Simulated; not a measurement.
# (Si)14/(GaP)2 zinc blende (110) superlattice on Si

A (110) superlattice of 14 layers of Si and 2 of GaP (both in the zinc blende type), in-plane lattice that of Si; the cell holds Si28Ga2P2.

Computed with PBE (plane waves to 420 eV, PAW). Spin–orbit coupling is left out; PBE gaps are too small against experiment. Its k-point mesh 6×5×1, Fermi–Dirac width 0.01 eV.

- period: 30.98 Å
- in-plane lattice vector: 3.869 Å
- strain of bulk GaP held on this lattice, in plane and along the normal: -0.63 and -0.70 %, then +0.36 %
- PBE gap of the superlattice over the mesh and listed points off it: 0.66 eV

```xyz
32
Lattice="3.8690 0.0000 0.0000 0.0000 5.4673 0.0000 0.0000 0.0000 30.9834" Properties=species:S:1:pos:R:3 pbc="T T T"
Si     0.0000     0.0145     0.0120
Si     1.9345     1.3706    -0.0073
Si     1.9345     2.7039     1.9412
Si     0.0000     4.0684     1.9195
Si     0.0000    -0.0244     3.8556
Si     1.9345     1.3414     3.8723
Si     1.9345     2.7084     5.8032
Si     0.0000     4.0749     5.7927
Si     0.0000    -0.0250     7.7286
Si     1.9345     1.3414     7.7355
Si     1.9345     2.7086     9.6686
Si     0.0000     4.0751     9.6639
Si     0.0000    -0.0250    11.5985
Si     1.9345     1.3414    11.6023
Si     1.9345     2.7087    13.5364
Si     0.0000     4.0751    13.5327
Si     0.0000    -0.0250    15.4664
Si     1.9345     1.3414    15.4711
Si     1.9345     2.7087    17.4063
Si     0.0000     4.0751    17.3994
Si     0.0000    -0.0252    19.3318
Si     1.9345     1.3412    19.3423
Si     1.9345     2.7093    21.2794
Si     0.0000     4.0751    21.2627
Si     0.0000    -0.0298    23.1937
Si     1.9345     1.3347    23.2154
Si     1.9345     2.7482    25.1229
Si     0.0000     4.1043    25.1423
Ga     0.0000     0.1264    27.0572
P      1.9345     1.5361    27.0634
Ga     1.9345     2.8601    29.0612
P      0.0000     4.2698    29.0549
```
